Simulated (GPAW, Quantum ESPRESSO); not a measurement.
**Code comparison for LiEuYO2 (Cm, 5 atoms in the cell)**

Self-consistent single point.

```yaml
crystal:
  lattice:
    - [3.03948, -1.68311, 0.00000]
    - [3.03948, 1.68311, 0.00000]
    - [-0.63099, 0.00000, 8.66218]
  atoms:
    - { symbol: Li, position: [0.27984, 0.27984, 0.22767] }
    - { symbol: Y, position: [0.56531, 0.56531, 0.52094] }
    - { symbol: Eu, position: [0.91776, 0.91776, 0.86849], spin: 7.0 }
    - { symbol: O, position: [0.24474, 0.24474, 0.66212] }
    - { symbol: O, position: [0.87777, 0.87777, 0.38745] }
```
(The spins are starting values, not results.)

All programs got the same cell, k-point mesh and kind of occupations, and the same starting moments (in GPAW's words: spinpol = true; kpts = 6 6 2; mesh shift (steps) = 0 0 0; occupations.name = methfessel-paxton; occupations.width = 0.272 eV; occupations.order = 0); potentials, basis and cutoffs are each program's usual ones.

```
code                                                                      model  largest force (eV/Å)  size of the net moment (μB/atom)  cutoff
----------------  -------------------------------------------------------------  --------------------  --------------------------------  ------
GPAW              LDA (Perdew-Wang 92), GPAW PAW datasets LDA (gpaw-data 1.0.1)                 0.501                              1.51  900 eV
Quantum ESPRESSO          LDA (PZ), SSSP 1.1.2 precision (PBE) pseudopotentials                 0.499                              1.49   65 Ry
```

Size of the force on each atom (eV/Å):

```
code                Li1     Y2    Eu3     O4     O5
----------------  -----  -----  -----  -----  -----
GPAW              0.144  0.143  0.501  0.129  0.334
Quantum ESPRESSO  0.162  0.171  0.499  0.034  0.201
```

The spread over the programs that give each value: largest force within 0.002 eV/Å; size of the net moment within 0.02 μB/atom.

The starting cell comes from a database of computed structures (which also holds hypothetical and non-ambient phases and stackings), without a prior relaxation at this level. Its lattice was rescaled by a random factor within 2.5 % of one. On GPAW's run: Spin-orbit coupling is off. With one magnetic atom in the cell only a parallel order is possible. With U or open f shells several self-consistent states can exist. The f electrons are in the valence without U or exact exchange, which can misplace them near the Fermi level. Spin-orbit terms, which matter for f shells, are left out. Without a gap this mesh is coarse (it stands for a supercell whose shortest vector is 17 Å).

Why do the programs differ, and what cannot be compared?

Differences of this kind can come from the potentials, where these differ, and from what each basis and cutoff leave unconverged. The valence holds different numbers of electrons (GPAW 41, Quantum ESPRESSO 43). The zero of total energies and Fermi levels follows the potentials and each program's conventions, so they are not compared here. The pressure of GPAW is left out: its cutoff lies under the one at which its stress was checked. Site moments depend on each program's spheres or projections; the total moment of the cell does not.

Left out of this page: unnamed code (with a known weakness of the program).

Keys are those of the unnamed code.
